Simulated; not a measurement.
## Worked sum: formation energy of WTe (P6₃/m) from the elements

This concerns the formation energy of WTe (P6₃/m) from the elements. Reaction: Te (P3₁21) + W (bcc) → WTe (P6₃/m). Negative: the products are lower in energy. The value is per atom of the solid.

WTe (P6₃/m), 12 atoms in the cell; this is a structure built by hand that this text hasn't matched to a measured one; metallic (partly filled levels) with PBE; spin state with PBE: run without spin. Conventional cell: a = 8.907 Å, b = 8.907 Å, c = 4.518 Å, α = 90.00°, β = 90.00°, γ = 120.00°.

Setting: static, neutral cells (PAW) whose structures rest at the PBE+D3(BJ) level. The program runs with its PAW set soft_1. Other levels take these structures. The lattices are those relaxed with PBE+D3(BJ), so at other levels the solids can be strained, which adds to the spread. A dispersion term (D3(BJ), or D4 for r2SCAN) was computed beside these levels and is taken off wherever the name lacks it. Space groups of crystals are read within 0.01 Å. Spin-orbit coupling is left out. The d electrons get no Hubbard U.

Total energies of the cells in eV, at zero smearing width. They compare only within one column; the weights balance every element.

```csv
cell,atoms,weight,r2SCAN,PBEsol
WTe (P6₃/m),12,+1,-104359.51510,-102955.25905
Te (P3₁21),3,−2,-20984.60688,-20704.80190
W (bcc),1,−6,-10398.25609,-10257.58222
```

r2SCAN: (-104359.51510) − 2 × (-20984.60688) − 6 × (-10398.25609) = -0.765 eV; dividing by 12 atoms gives -0.06 eV/atom.

PBEsol: (-102955.25905) − 2 × (-20704.80190) − 6 × (-10257.58222) = -0.162 eV; dividing by 12 atoms gives -0.01 eV/atom.

What follows from the r2SCAN value: A formula unit of WTe has 2 atoms, so it forms with -0.0637 × 2 = -0.127 eV, or -12.3 kJ/mol at 96.485 kJ/mol per eV.
